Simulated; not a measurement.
Start from SrHg in the CsCl type structure (space group Pm-3m, No. 221; a = 3.919 Å).

Computed with Kohn–Sham DFT with the PBEsol functional, run with PAW and 420 eV plane waves, without spin-orbit coupling.

Before the change:

The pressure comes out as 0.0 GPa. The band gap comes out as zero.

Now apply this change: the cell is scaled by 0.9919 in all directions, atoms relaxed at fixed cell.

**Question.** How does this affect the pressure, energy relative to the base and band gap?

**Answer.** The pressure goes from zero to 0.8 GPa; the energy rises by 1.9 meV/atom; the band gap is still zero.

The cells carry an imposed strain or load. Whether these cells are dynamically stable was not tested.
